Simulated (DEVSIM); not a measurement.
System: TiN/Si3N4/p-In0.53Ga0.47As capacitor, at 300 K.

| layer (left to right) | material | thickness (nm) | Na (cm⁻³) |
|---|---|---|---|
| 1 | Si3N4 | 28.0 | - |
| 2 | In0.53Ga0.47As | 6800 | 1.4e15 |

Metal gate on the left, work function 4.7 eV. Fixed charge at the semiconductor interface -1e10 cm⁻² (in units of +e); no interface traps.

The device is made up for the run: typed textbook-type constants, with dimensions and the other settings drawn at random. Values at 300 K.

```
parameter      Si3N4  In0.53Ga0.47As
-------------  -----  --------------
gap (eV)         5.1            0.74
affinity (eV)    2.1            4.51
permittivity     7.5            13.9
Nc (cm⁻³)          -          2.1e17
Nv (cm⁻³)          -          7.7e18
```

Simulated with DEVSIM: 1D Poisson equation in equilibrium, Boltzmann statistics, complete ionisation; no quantum confinement or tunnelling. Metal contacts follow the ideal Schottky-Mott rule: no Fermi-level pinning, no interface dipoles.

### Question
Give the band bending (positive: bands bend down) and minority sheet density.

### Answer

```json
[
 {"Vg (V)": "-1.2", "ψs (V)": "-0.195", "minority carriers (cm⁻²)": "< 1e8"},
 {"Vg (V)": "-1.05", "ψs (V)": "-0.183", "minority carriers (cm⁻²)": "< 1e8"},
 {"Vg (V)": "-0.9", "ψs (V)": "-0.168", "minority carriers (cm⁻²)": "< 1e8"},
 {"Vg (V)": "-0.75", "ψs (V)": "-0.149", "minority carriers (cm⁻²)": "< 1e8"},
 {"Vg (V)": "-0.6", "ψs (V)": "-0.120", "minority carriers (cm⁻²)": "< 1e8"},
 {"Vg (V)": "-0.45", "ψs (V)": "-0.073", "minority carriers (cm⁻²)": "< 1e8"},
 {"Vg (V)": "-0.3", "ψs (V)": "0.015", "minority carriers (cm⁻²)": "< 1e8"},
 {"Vg (V)": "-0.15", "ψs (V)": "0.137", "minority carriers (cm⁻²)": "< 1e8"},
 {"Vg (V)": "0", "ψs (V)": "0.271", "minority carriers (cm⁻²)": "< 1e8"},
 {"Vg (V)": "0.15", "ψs (V)": "0.406", "minority carriers (cm⁻²)": "6.1e9"},
 {"Vg (V)": "0.3", "ψs (V)": "0.489", "minority carriers (cm⁻²)": "9.7e10"}
]
```
